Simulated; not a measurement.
We look at the formation energy of Co_Al in Al (fcc, Fm-3m). Reaction: Co (hcp) + 63 Al (fcc) → cell A.

Cell A: a supercell of 64 sites of Al (fcc, Fm-3m) with Co on an Al site (12 Al at 2.78 Å); spin state with PBE: no moments, k-point mesh 4×4×4.
```xyz
64
Lattice="11.4300 0.0000 0.0000 5.7150 9.8987 0.0000 5.7150 3.2996 9.3325" Properties=species:S:1:pos:R:3 pbc="T T T"
Al     0.0000     0.0000     0.0000
Al     1.4313     0.8264     2.3374
Al     2.8575     1.6498     4.6663
Al     4.2837     2.4732     6.9952
Al     1.4313     2.4791     0.0000
Al     2.8452     3.3139     2.3433
Al    15.6976     4.1352     4.6661
Al     5.7150     4.9523     6.9952
Al     2.8575     4.9493     0.0000
Al     4.2676     5.7777     2.3433
Al     5.7150     6.5991     4.6663
Al     7.1624     7.4205     6.9892
Al     4.2837     7.4195     0.0000
Al     5.7150     8.2459     2.3374
Al    18.5924     9.0630     4.6664
Al     8.5848     9.8843     6.9892
Al     2.8627     0.0000     0.0000
Al     4.2926     0.8070     2.3433
Al    11.4300    11.5269     4.6661
Al     7.1463     2.4732     6.9952
Al     4.2926     2.4783    -0.0202
Al     5.7150     3.2996     2.3331
Al     7.1624     4.1352     4.6661
Al     8.5615     4.9430     7.0084
Al     5.7150     4.9420    -0.0202
Al     7.1624     5.7777     2.3433
Al     8.6548     6.5991     4.6663
Al    10.0424     7.4002     6.9322
Al     7.1463     7.4195     0.0000
Al     8.5615     8.2552     2.3242
Al    10.0424     9.0025     4.6663
Al    11.4300     9.9113     7.0084
Al     5.7150     0.0000     0.0000
Al     7.1374     0.8070     2.3433
Al     8.5725     1.6498     4.6663
Al    10.0075     2.4925     6.9892
Al     7.1374     2.4783    -0.0202
Al     8.5848     3.3139     2.3433
Al    10.0424     4.1957     4.6663
Al    11.4300     4.9968     6.9322
Al     8.5725     4.9493     0.0000
Al    10.0424     5.7980     2.4003
Co    11.4300     6.5991     4.6663
Al    12.8176     7.4002     6.9322
Al    10.0075     7.4204     0.0202
Al    11.4300     8.2014     2.4003
Al    12.8176     9.0025     4.6663
Al    14.2752     9.8843     6.9892
Al     8.5673     0.0000     0.0000
Al    15.7136    10.7250     2.3374
Al    17.1450    11.5699     4.6664
Al    12.8524     2.4925     6.9892
Al     9.9987     2.4791     0.0000
Al    11.4300     3.2869     2.3242
Al    12.8176     4.1957     4.6663
Al    14.2984     4.9430     7.0084
Al    11.4300     4.9566     0.0202
Al    12.8176     5.7980     2.4003
Al    14.2052     6.5991     4.6663
Al    15.6976     7.4205     6.9892
Al    12.8524     7.4204     0.0202
Al    14.2984     8.2552     2.3242
Al    15.6976     9.0630     4.6664
Al    17.1450     9.8987     6.9994
```

Reference: Co (hcp, P6₃/mmc), 2 atoms in the cell; spin state with PBE: parallel moments, net moment 3.2 μB a cell, k-point mesh 30×30×16 on the run's own vectors. Conventional cell: a = b = 2.493 Å, c = 4.037 Å, α = β = 90.00°, γ = 120.00°.

Reference: Al (fcc, Fm-3m), 64 atoms in the cell, the relaxed perfect crystal repeated, atoms not moved again, k-point mesh 4×4×4 on the run's own vectors.

Computed with an electronic-structure code (plane waves, PAW), the program's default PAW set, cutoff 420 eV. The structures are at rest with PBE, within the held lattices. Neutral cells; Fermi-Dirac smearing of at most 0.10 eV in the solids, energies taken to zero width. Larger cells are relaxed from a start prepared with the learned potential CHGNet, on a coarser mesh till forces fall under 0.03 eV/Å, which some starts already meet. A dispersion term (D3(BJ), or D4 for r2SCAN) was computed beside these levels and is taken off wherever the name lacks it. No zero-point or thermal terms. No structure search was made; lower ones may exist. Spin states are those reached from the starting moments, not proven ground states. No correction for cell size. Mesh and cell size may move defect energies by 0.1 eV or more. Cell A has symmetry Fm-3m within 0.02 Å and got no random move, so less symmetric positions, which may lie lower, weren't tried.

### Question
What is the computed value (PBE)?

### Answer
-0.53 eV, for Co (hcp) + 63 Al (fcc) → cell A.

The program is a first-principles code.
